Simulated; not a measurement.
**MgTe: response to strain**

Base system: MgTe in the zinc blende structure (space group F-43m, No. 216; a = 6.439 Å). Axes: x, y, z lie along the cube axes.

Strains are applied to the cell and any free atomic positions relax.

The values are results of PBEsol (PAW; 420 eV plane waves; no SOC), not measurements.

```csv
case,band gap,shortest interatomic distance,electron mass
base,2.35 eV,2.788 Å,0.16 mₑ (at Γ)
uniaxial strain ε_zz = −3.00 %,2.42 eV,2.761 Å,0.17 mₑ (at Γ)
uniaxial strain ε_zz = −2.50 %,2.41 eV,2.765 Å,0.17 mₑ (at Γ)
uniaxial strain ε_zz = −2.00 %,2.40 eV,2.770 Å,0.17 mₑ (at Γ)
uniaxial strain ε_zz = −1.50 %,2.38 eV,2.774 Å,0.16 mₑ (at Γ)
uniaxial strain ε_zz = −1.00 %,2.37 eV,2.779 Å,0.16 mₑ (at Γ)
uniaxial strain ε_zz = +0.50 %,2.32 eV,2.793 Å,0.16 mₑ (at Γ)
uniaxial strain ε_zz = +1.50 %,?,2.802 Å,0.16 mₑ (at Γ)
uniaxial strain ε_zz = +2.00 %,2.24 eV,?,0.16 mₑ (at Γ)
uniaxial strain ε_zz = +2.50 %,?,2.812 Å,0.16 mₑ (at Γ)
```

Task: Some entries are withheld; estimate them.

Result: 
- uniaxial strain ε_zz = +1.50 %, band gap: 2.27 eV
- uniaxial strain ε_zz = +2.00 %, shortest interatomic distance: 2.807 Å
- uniaxial strain ε_zz = +2.50 %, band gap: 2.21 eV

Spin-orbit coupling, missing from the scalar runs, can matter with Te. Masses are band curvatures over ±0.01 Å⁻¹ around the edge. No phonon test of stability was made.
